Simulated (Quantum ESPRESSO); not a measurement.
# Zone-centre phonon calculation of Lu (P-1, 2 atoms in the cell) at several settings

```yaml
crystal:
  lattice:
    - [3.51805, 0.00000, 0.00000]
    - [-1.75903, 3.04672, 0.00000]
    - [0.00000, 0.00000, 5.44608]
  atoms:
    - { symbol: Lu, position: [0.33208, 0.66023, 0.24860] }
    - { symbol: Lu, position: [0.66792, 0.33977, 0.75140] }
```

Base: PBE, PSlibrary PAW (PBE) pseudopotentials (Quantum ESPRESSO). Its settings: ecutwfc = 50 Ry; ecutrho = 400 Ry; occupations = smearing; smearing = gauss; degauss = 0.0073499 Ry; potentials = {Lu: Lu.pbe-spdn-kjpaw_psl.1.0.0.UPF}; K_POINTS = automatic 9 9 5 0 0 0; conv_thr = 1e-10 Ry; mixing_beta = 0.7. Starting volume 29.19 Å³ per atom.

Each line gives the change from the base single point and the result:

- conv_thr: 1e-10 Ry → 7.3e-06 Ry; ph.x.tr2_ph: default → 1e-14; ph.x.fildyn: default → dyn.G; dynmat.x.fildyn: default → dyn.G; dynmat.x.asr: default → crystal: zone-centre frequencies (cm⁻¹; negative means imaginary) 0, 0, 0, 62, 68, 121.
- K_POINTS: automatic 9 9 5 0 0 0 → automatic 5 5 3 0 0 0; ph.x.tr2_ph: default → 1e-14; ph.x.fildyn: default → dyn.G; dynmat.x.fildyn: default → dyn.G; dynmat.x.asr: default → crystal: zone-centre frequencies (cm⁻¹; negative means imaginary) 0, 0, 0, 63, 72, 126.
- ph.x.tr2_ph: default → 1e-14; ph.x.fildyn: default → dyn.G; dynmat.x.fildyn: default → dyn.G; dynmat.x.asr: default → crystal: zone-centre frequencies (cm⁻¹; negative means imaginary) 0, 0, 0, 64, 69, 122.

The starting cell comes from a database of computed structures (which also holds hypothetical and non-ambient phases and stackings), without a prior relaxation at this level. Its atoms were displaced at random from the sites of space group no. 194.

Frequencies belong to this unrelaxed cell. Lu is a metal, so there is no LO-TO splitting to add.
